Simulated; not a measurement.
Relaxed 16-atom cells of Zn(O,S) in the wurtzite type, of low symmetry and near-random order, with the end members in the same type and cell. The wurtzite type need not be the stable form of ZnS, so that mixing against the stable forms can cost more. Left out are ordered and sheared cells and those that changed their type; one cell stands for each fraction.

Level of theory: PBE (plane waves to 420 eV, PAW). Scalar-relativistic, without spin–orbit coupling; PBE gaps are too small against experiment.

| cell | fraction of S | volume (Å³/atom) |
|---|---|---|
| ZnO | 0 | 12.33 |
| Zn8O7S | 0.1250 | 13.12 |
| Zn2OS | 0.5000 | withheld |
| Zn8OS7 | 0.8750 | 19.02 |
| ZnS | 1 | 20.18 |

Fit y = y0 + (y1 − y0) x − b x (1 − x), with y0 and y1 the end rows to the rows shown by least squares, with x the second column and y the third, and predict the withheld row.

The fit gives b = 1.69, with a root-mean-square miss of 0.004 on the rows shown. At x = 0.5000 it predicts 15.83; the run gives 15.87, a miss of -0.04.
